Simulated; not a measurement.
Starting structure for the (110) surface of diamond in its 1x1 cell, relaxed from an ideal cut (the real face may reconstruct), outermost plane spacing 1.26 Å in the ideal cut, from a spin-polarised start.

```yaml
crystal:
  lattice:
    - [2.52547, 0.00000, 0.00000]
    - [0.00000, 3.57155, 0.00000]
    - [0.00000, 0.00000, 27.50000]
  atoms:
    - { symbol: C, position: [0.50000, 0.50000, 0.29337] }
    - { symbol: C, position: [0.00000, 0.25000, 0.29337] }
    - { symbol: C, position: [0.00000, 0.00000, 0.33929] }
    - { symbol: C, position: [0.50000, 0.75000, 0.33929] }
    - { symbol: C, position: [0.50000, 0.50000, 0.38521] }
    - { symbol: C, position: [0.00000, 0.25000, 0.38521] }
    - { symbol: C, position: [0.00000, 0.00000, 0.43112] }
    - { symbol: C, position: [0.50000, 0.75000, 0.43112] }
    - { symbol: C, position: [0.50000, 0.50000, 0.47704] }
    - { symbol: C, position: [0.00000, 0.25000, 0.47704] }
    - { symbol: C, position: [0.00000, 0.00000, 0.52296] }
    - { symbol: C, position: [0.50000, 0.75000, 0.52296] }
    - { symbol: C, position: [0.50000, 0.50000, 0.56888] }
    - { symbol: C, position: [0.00000, 0.25000, 0.56888] }
    - { symbol: C, position: [0.00000, 0.00000, 0.61479] }
    - { symbol: C, position: [0.50000, 0.75000, 0.61479] }
    - { symbol: C, position: [0.50000, 0.50000, 0.66071] }
    - { symbol: C, position: [0.00000, 0.25000, 0.66071] }
    - { symbol: C, position: [0.00000, 0.00000, 0.70663] }
    - { symbol: C, position: [0.50000, 0.75000, 0.70663] }
```

Calculation: PBE (plane waves to 420 eV, PAW).

Slab: 20 atoms, 11.4 Å thick at the start; k 10x7x1, smearing 0.025 eV, dipole-corrected; all atoms relaxed; held to the start's symmetry, so lower structures may exist; spin-polarised from one start with parallel moments (other orders not tried), no spin-orbit, no U.

Q: Which atoms move most when this structure relaxes, how far, and what energy is gained?

A: the energy falls by 1.83 eV. The run ends with a moment of 0.0 μB a cell, a value that depends on the mesh. Moves over a fifth of the largest (Å, atoms counted from 1):

```json
[
 {"atom": "C1", "Δx": "0.00", "Δy": "-0.11", "Δz": "0.17"},
 {"atom": "C2", "Δx": "0.00", "Δy": "0.11", "Δz": "0.17"},
 {"atom": "C19", "Δx": "0.00", "Δy": "-0.11", "Δz": "-0.17"},
 {"atom": "C20", "Δx": "0.00", "Δy": "0.11", "Δz": "-0.17"},
 {"atom": "C3", "Δx": "0.00", "Δy": "-0.03", "Δz": "-0.03"},
 {"atom": "C4", "Δx": "0.00", "Δy": "0.03", "Δz": "-0.03"},
 {"atom": "C17", "Δx": "0.00", "Δy": "-0.03", "Δz": "0.03"},
 {"atom": "C18", "Δx": "0.00", "Δy": "0.03", "Δz": "0.03"}
]
```

Path of the relaxation:

```csv
step,E − E_final (eV),largest force component (eV/Å)
1,1.827,4.211
2,0.542,2.118
4,0.038,0.480
5,0.001,0.095
6,0.000,0.036
7,0.000,0.002
```
